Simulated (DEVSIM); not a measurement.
Structure: Al/ZrO2/p-Si capacitor, at 300 K.

| layer (left to right) | material | thickness (nm) | Na (cm⁻³) |
|---|---|---|---|
| 1 | ZrO2 | 3.20 | - |
| 2 | Si | 2600 | 4.9e16 |

Metal gate on the left, work function 4.1 eV. Fixed charge at the semiconductor interface 3.9e11 cm⁻² (in units of +e); no interface traps.

The device is made up for the run: typed textbook-type constants, with dimensions and the other settings drawn at random. Values at 300 K; Nc and Nv go as T^1.5, mobilities as T to minus their exponent, the gap by Varshni's rule with the affinity fixed.

| parameter | ZrO2 | Si |
|---|---|---|
| gap (eV) | 5.7 | 1.124 |
| affinity (eV) | 2.6 | 4.05 |
| permittivity | 25 | 11.7 |
| Nc (cm⁻³) | - | 2.86e19 |
| Nv (cm⁻³) | - | 3.1e19 |
| Varshni α (eV/K) | - | 0.000473 |
| Varshni β (K) | - | 636 |

DEVSIM, 1D Poisson equation in equilibrium, Boltzmann statistics, complete ionisation; no quantum confinement or tunnelling. Metal contacts follow the ideal Schottky-Mott rule: no Fermi-level pinning, no interface dipoles.

Base results: capacitance of the dielectric stack (μF/cm²) 6.92; threshold voltage (band bending 2φF) (V) -0.11; minimum of the low-frequency capacitance (μF/cm²) 0.0789; flat-band voltage (V) -0.92.

Question: What follows from this one change: gate work function 4.1 → 4.4 eV?

Answer: capacitance of the dielectric stack little changed (6.92 μF/cm²); threshold voltage (band bending 2φF) -0.11 → 0.19 V; minimum of the low-frequency capacitance little changed (0.0789 μF/cm²); flat-band voltage -0.92 → -0.62 V.

Question: What follows from this one change: temperature 300 → 250 K?

Answer: capacitance of the dielectric stack little changed (6.92 μF/cm²); threshold voltage (band bending 2φF) -0.11 → -0.07 V; minimum of the low-frequency capacitance 0.0789 → 0.0743 μF/cm²; flat-band voltage -0.92 → -0.96 V.

Question: What follows from this one change: fixed charge 3.9e+11 → -1.431e+13 cm^-2?

Answer: capacitance of the dielectric stack little changed (6.92 μF/cm²); threshold voltage (band bending 2φF) -0.11 → 0.23 V; minimum of the low-frequency capacitance little changed (0.0796 μF/cm²); flat-band voltage -0.92 → -0.57 V.

Question: What follows from this one change: substrate doping 4.9e+16 → 2.4e+16 cm^-3?

Answer: capacitance of the dielectric stack little changed (6.92 μF/cm²); threshold voltage (band bending 2φF) -0.11 → -0.13 V; minimum of the low-frequency capacitance 0.0789 → 0.0583 μF/cm²; flat-band voltage -0.92 → -0.90 V.

Question: What follows from this one change: ZrO2 thickness 0.0032 → 0.0038 μm?

Answer: capacitance of the dielectric stack 6.92 → 5.83 μF/cm²; threshold voltage (band bending 2φF) little changed (-0.11 V); minimum of the low-frequency capacitance little changed (0.0787 μF/cm²); flat-band voltage little changed (-0.92 V).
